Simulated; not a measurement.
BeS under load (space group F-43m), the program with PBEsol, rigid bands. Condition of this run: hydrostatic pressure 5 GPa (the target of the relaxation). Band gap 2.80 eV, N_c = 1.87e19 cm⁻³ and N_v = 8.34e19 cm⁻³ at 300 K, conductivity masses of 0.358 mₑ (electrons) and 0.636 mₑ (holes). Take k_BT = 0.02585 eV.

### Question
What thermal injection velocity √(2k_BT/πm) limits a ballistic channel?

### Answer
8.99e6 cm/s for electrons and 6.75e6 cm/s for holes, a ratio of √(m_h/m_e) = 1.33, for dilute carriers.

### Question
Find the intrinsic carrier density and the intrinsic Fermi level.

### Answer
n_i = √(N_c N_v) exp(−E_g/2k_BT) = 3.95e19 × exp(−54.15) = 1.2e-4 cm⁻³. The level lies (k_BT/2) ln(N_v/N_c) = 19 meV from mid-gap (positive towards the conduction band). Each 0.1 eV added to the gap lowers n_i by a factor of 6.9.

### Question
A film of it is 8 nm thick. Estimate the confinement energies in an infinite well.

### Answer
ħ²π²/(2m t²) = 0.376 eV·nm²/(m/mₑ × t²) gives 16.4 meV for electrons and 9.24 meV for holes, so the gap would widen to about 2.83 eV. Finite barriers and nonparabolic bands lower this, and with several valleys or bands the heaviest mass along the normal sets the lowest level, not this average.

Rigid bands with the computed gap, which PBEsol makes too small, so the real n_i is lower by many orders of magnitude; masses take one relaxation time for all states. Spin-orbit coupling is left out; where it splits the top of the valence band, N_v and the p-type Seebeck coefficient come out somewhat high without it.
